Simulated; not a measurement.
System: interstitial H in CaCl2 (Pnnm) (charge state +1). Computed with PBE, PAW (plane waves to 420 eV).

72-site cell at the relaxed PBE lattice, the Γ point alone, smearing 0.01 eV, spin-restricted, no finite-size correction. No zero-point or tunnelling terms. The charge state is imposed; whether it is stable for some Fermi level was not computed. Sites that were not tried may lie lower.

Barriers: single points on a 2×2×2 k-point mesh shifted by half a step at the bands' geometries.

The step: a concerted move, in which H travels most. Atoms about the jump, Cartesian Å from the middle of the jump, before and after:

```json
[
 {"atom": "H1", "x0": "0.00", "y0": "-0.57", "z0": "-0.65", "x1": "0.00", "y1": "0.57", "z1": "0.65"},
 {"atom": "Cl2", "x0": "1.21", "y0": "0.23", "z0": "-0.65", "x1": "1.52", "y1": "0.54", "z1": "-0.43"},
 {"atom": "Cl3", "x0": "-1.52", "y0": "1.54", "z0": "1.43", "x1": "-1.12", "y1": "1.10", "z1": "1.30"},
 {"atom": "Ca4", "x0": "-0.25", "y0": "2.84", "z0": "-0.65", "x1": "-0.03", "y1": "2.94", "z1": "-0.84"},
 {"atom": "Cl5", "x0": "-1.50", "y0": "-1.51", "z0": "-0.65", "x1": "-2.03", "y1": "-1.89", "z1": "-0.64"},
 {"atom": "Cl6", "x0": "1.30", "y0": "-2.78", "z0": "1.44", "x1": "1.18", "y1": "-2.65", "z1": "1.45"},
 {"atom": "Ca7", "x0": "3.17", "y0": "-0.75", "z0": "1.57", "x1": "3.17", "y1": "-0.71", "z1": "1.53"},
 {"atom": "Cl8", "x0": "-1.52", "y0": "1.54", "z0": "-2.73", "x1": "-1.37", "y1": "1.41", "z1": "-2.67"}
]
```

Question: Give the saddle-point geometry and the barrier.

Answer: 
```csv
atom,x,y,z
H1,0.41,0.12,0.10
Cl2,1.55,0.53,-0.46
Cl3,-1.26,1.26,1.30
Ca4,-0.26,2.95,-0.70
Cl5,-1.94,-1.81,-0.65
Cl6,1.21,-2.63,1.42
Ca7,3.29,-0.81,1.63
Cl8,-1.39,1.42,-2.68
```
It lies 0.21 eV above the start and 0.068 eV above the end. The saddle point's order was not checked.
